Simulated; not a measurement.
**Sensitivity of a calculation on Ca₂P₂H₄O₉ (P-1, 34 atoms in the cell) to its settings**

```
CELL_PARAMETERS angstrom
      6.76460     0.00000     0.00000
      2.21054     7.11032     0.00000
      1.87898     0.18205     8.16271
ATOMIC_POSITIONS crystal
  H  0.67550 0.58790 0.12340
  H  0.32450 0.41210 0.87660
  O  0.82090 0.49610 0.32040
  O  0.17910 0.50390 0.67960
  O  0.74840 0.98320 0.00850
  O  0.25160 0.01680 0.99150
  O  0.74670 0.49690 0.74330
  O  0.25330 0.50310 0.25670
  O  0.60050 0.66660 0.06520
  O  0.39950 0.33340 0.93480
  O  0.77680 0.21750 0.19560
  O  0.22320 0.78250 0.80440
  O  0.66070 0.25740 0.50070
  O  0.33930 0.74260 0.49930
  Ca 0.69000 0.75150 0.50560
  Ca 0.31000 0.24850 0.49440
  O  0.90190 0.86540 0.26320
  O  0.09810 0.13460 0.73680
  O  0.52100 0.01510 0.29840
  O  0.47900 0.98490 0.70160
  O  0.05660 0.17120 0.37130
  O  0.94340 0.82880 0.62870
  Ca 0.73970 0.13550 0.75660
  Ca 0.26030 0.86450 0.24340
  P  0.73990 0.01070 0.18730
  P  0.26010 0.98930 0.81270
  H  0.64990 0.74740 0.03150
  H  0.35010 0.25260 0.96850
  H  0.69010 0.52810 0.83520
  H  0.30990 0.47190 0.16480
  P  0.83330 0.28760 0.35590
  P  0.16670 0.71240 0.64410
  H  0.88590 0.47770 0.74400
  H  0.11410 0.52230 0.25600
```

Base run A: r2SCAN, default PAW files made with PBE run with an electronic-structure code, self-consistent single point.

Its settings: kpoints.mp_grid.grid = 3 3 2; hamiltonian.xc = r2scan; hamiltonian.pseudopotentials = {kind: paw} (the program's default PAW files); scf.occupations.method = gaussian; scf.occupations.width = 0.05 eV.

The starting cell comes from a database of published, mostly measured structures (it also holds non-ambient and calculated ones), without a prior relaxation at this level. Its lattice was rescaled by a random factor within 2.5 % of one. The water molecules' O–H bonds are too short, as is common in X-ray structures, and were not relaxed. They cause the very large forces and add strongly to the pressure of about 7 GPa, which therefore doesn't tell how far the cell is from its equilibrium volume. The program's pressure includes its estimate of the finite-basis (Pulay) stress.

A dash stands where there is no value to compare (another energy zero or no entropy term, no result, no spin, no clean gap, or a mesh too coarse for one). 

Run A gave: pressure (GPa) 6.97; largest force (eV/Å) 19.321; gap on the mesh (eV) 5.674.

Runs:
- B: hamiltonian.dispersion: default → d3bjatm [r2SCAN-D3BJ-ATM]
- C: hamiltonian.dispersion: default → d4 [r2SCAN-D4]

Q: What does run B change against A?

A: The pressure goes from 6.97 to 6.31 GPa, the largest force hardly changes (19.321 to 19.322 eV/Å) and the gap on the mesh stays at 5.674 eV.

Q: What does run C change against A?

A: The pressure goes from 6.97 to 6.21 GPa, the largest force goes from 19.321 to 19.29 eV/Å and the gap on the mesh stays at 5.674 eV.

| run | pressure (GPa) | largest force (eV/Å) | gap on the mesh (eV) | dispersion energy (eV/atom) |
|---|---|---|---|---|
| A | 6.97 | 19.321 | 5.674 | – |
| B | 6.31 | 19.322 | 5.674 | -0.053 |
| C | 6.21 | 19.287 | 5.674 | -0.051 |

Left out of this page: 1 run of the series unsound by tests on forces, stress, charge or solver warnings.

Keys are those of the program.
